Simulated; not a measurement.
Start of a relaxation of Ge/AlAs (001) superlattice on AlAs, mixed-cation interfaces in a 2x1 pattern:

```xyz
48
Lattice="8.1024 0.0000 0.0000 0.0000 4.0512 0.0000 0.0000 0.0000 34.5159" Properties=species:S:1:pos:R:3 pbc="T T T"
Al     0.0000     0.0000    34.5159
Ge     4.0512     0.0000     0.0000
Ge     2.0256     0.0000     1.4445
Ge     6.0768     0.0000     1.4445
Ge     2.0256     2.0256     2.8891
Ge     6.0768     2.0256     2.8891
Ge     0.0000     2.0256     4.3336
Ge     4.0512     2.0256     4.3336
Ge     0.0000     0.0000     5.7781
Ge     4.0512     0.0000     5.7781
Ge     2.0256     0.0000     7.2227
Ge     6.0768     0.0000     7.2227
Ge     2.0256     2.0256     8.6672
Ge     6.0768     2.0256     8.6672
Ge     0.0000     2.0256    10.1117
Ge     4.0512     2.0256    10.1117
Ge     0.0000     0.0000    11.5563
Ge     4.0512     0.0000    11.5563
Ge     2.0256     0.0000    13.0008
Ge     6.0768     0.0000    13.0008
Ge     2.0256     2.0256    14.4453
Ge     6.0768     2.0256    14.4453
Ge     0.0000     2.0256    15.8899
Ge     4.0512     2.0256    15.8899
Al     0.0000     0.0000    17.3344
Ge     4.0512     0.0000    17.3344
As     2.0256     0.0000    18.7662
As     6.0768     0.0000    18.7662
Al     2.0256     2.0256    20.1980
Al     6.0768     2.0256    20.1980
As     0.0000     2.0256    21.6298
As     4.0512     2.0256    21.6298
Al     0.0000     0.0000    23.0616
Al     4.0512     0.0000    23.0616
As     2.0256     0.0000    24.4933
As     6.0768     0.0000    24.4933
Al     2.0256     2.0256    25.9251
Al     6.0768     2.0256    25.9251
As     0.0000     2.0256    27.3569
As     4.0512     2.0256    27.3569
Al     0.0000     0.0000    28.7887
Al     4.0512     0.0000    28.7887
As     2.0256     0.0000    30.2205
As     6.0768     0.0000    30.2205
Al     2.0256     2.0256    31.6523
Al     6.0768     2.0256    31.6523
As     0.0000     2.0256    33.0841
As     4.0512     2.0256    33.0841
```

These are PBE (plane waves to 420 eV, PAW) values and carry that method's errors. No spin–orbit coupling. Its k-point mesh 4×8×1, Fermi–Dirac width 0.01 eV.

Held fixed: cell quantities a, b, angles; free forces relaxed under 0.025 eV/Å.

Question: What does it relax into, and how much energy is released?

Answer: The energy falls by 0.168 eV, and the end has space group Pmm2, which the start had and the run cannot lower.

```xyz
48
Lattice="8.1024 0.0000 0.0000 0.0000 4.0512 0.0000 0.0000 0.0000 34.5618" Properties=species:S:1:pos:R:3 pbc="T T T"
Al     0.0000     0.0000    34.5179
Ge     4.0512     0.0000     0.1351
Ge     1.9637     0.0000     1.4563
Ge     6.1387     0.0000     1.4563
Ge     2.0600     2.0256     2.8995
Ge     6.0425     2.0256     2.8995
Ge     0.0000     2.0256     4.3141
Ge     4.0512     2.0256     4.3758
Ge     0.0000     0.0000     5.7650
Ge     4.0512     0.0000     5.8106
Ge     2.0125     0.0000     7.2324
Ge     6.0900     0.0000     7.2324
Ge     2.0137     2.0256     8.6777
Ge     6.0887     2.0256     8.6777
Ge     0.0000     2.0256    10.1388
Ge     4.0512     2.0256    10.1041
Ge     0.0000     0.0000    11.5887
Ge     4.0512     0.0000    11.5481
Ge     2.0473     0.0000    13.0103
Ge     6.0552     0.0000    13.0103
Ge     1.9866     2.0256    14.4584
Ge     6.1159     2.0256    14.4584
Ge     0.0000     2.0256    15.9225
Ge     4.0512     2.0256    15.8702
Al     0.0000     0.0000    17.2822
Ge     4.0512     0.0000    17.3285
As     2.0203     0.0000    18.8008
As     6.0821     0.0000    18.8008
Al     2.0575     2.0256    20.2333
Al     6.0449     2.0256    20.2333
As     0.0000     2.0256    21.6324
As     4.0512     2.0256    21.6944
Al     0.0000     0.0000    23.0762
Al     4.0512     0.0000    23.1199
As     2.0124     0.0000    24.5289
As     6.0901     0.0000    24.5289
Al     2.0145     2.0256    25.9622
Al     6.0879     2.0256    25.9622
As     0.0000     2.0256    27.4102
As     4.0512     2.0256    27.3759
Al     0.0000     0.0000    28.8460
Al     4.0512     0.0000    28.8065
As     2.0466     0.0000    30.2581
As     6.0559     0.0000    30.2581
Al     2.0174     2.0256    31.6908
Al     6.0850     2.0256    31.6908
As     0.0000     2.0256    33.0890
As     4.0512     2.0256    33.1515
```
